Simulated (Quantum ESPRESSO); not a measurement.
# Convergence test for ZrSiO₄ (I4_1/amd, 12 atoms in the cell)

```yaml
crystal:
  lattice:
    - [-3.29966, 3.29966, 2.98837]
    - [3.29966, -3.29966, 2.98837]
    - [3.29966, 3.29966, -2.98837]
  atoms:
    - { symbol: Zr, position: [0.00000, 0.00000, 0.00000] }
    - { symbol: Zr, position: [0.75000, 0.25000, 0.50000] }
    - { symbol: Si, position: [0.50000, 0.50000, 0.00000] }
    - { symbol: Si, position: [0.25000, 0.75000, 0.50000] }
    - { symbol: O, position: [0.13668, 0.32070, 0.81598] }
    - { symbol: O, position: [0.07070, 0.75472, 0.68402] }
    - { symbol: O, position: [0.50472, 0.32070, 0.18402] }
    - { symbol: O, position: [0.07070, 0.38668, 0.31598] }
    - { symbol: O, position: [0.61332, 0.92930, 0.68402] }
    - { symbol: O, position: [0.67930, 0.86332, 0.18402] }
    - { symbol: O, position: [0.24528, 0.92930, 0.31598] }
    - { symbol: O, position: [0.67930, 0.49528, 0.81598] }
```

Computed with PBE, PseudoDojo standard norm-conserving (PBE) pseudopotentials (plane waves; Quantum ESPRESSO).

The starting cell comes from a database of computed structures (which also holds hypothetical and non-ambient phases and stackings), without a prior relaxation at this level. Its lattice was rescaled by a random factor within 2.5 % of one. In the base run, with a pressure of about 7 GPa the cell is away from its equilibrium volume at this level.

Held fixed: ecutwfc = 85 Ry; occupations = fixed; potentials = {Zr: Zr.upf, Si: Si.upf, O: O.upf}; K_POINTS = automatic 3 3 3 0 0 0; nbnd = 46; conv_thr = 1e-09 Ry.

ΔF is the free energy per atom less that of the last row (1360 Ry).

```csv
ecutrho,ΔF (meV/atom),pressure (GPa),largest force (eV/Å),gap on the mesh (eV)
170 Ry,-60.2,12.34,0.300,4.826
255 Ry,-0.40,6.96,0.349,4.827
340 Ry,0.00,6.88,0.350,4.827
425 Ry,0.00,6.88,0.350,4.827
510 Ry,0.00,6.88,0.350,4.827
680 Ry,0.00,6.88,0.350,4.827
850 Ry,0.00,6.88,0.350,4.827
1020 Ry,0.00,6.88,0.350,4.827
1360 Ry,0.00,6.88,0.350,4.827
```

Gap on the mesh within 0.05 eV of the last row: from ecutrho = 170 Ry on, the coarsest one. The value it settles on is 4.83 eV at this level of theory and with the other settings as held.

Energy within 5 meV/atom of the last row: from ecutrho = 255 Ry on; the one before it is off by 60 meV/atom.

The gap is read on the k-point mesh of the run and can differ from the gap over the whole zone at this level.
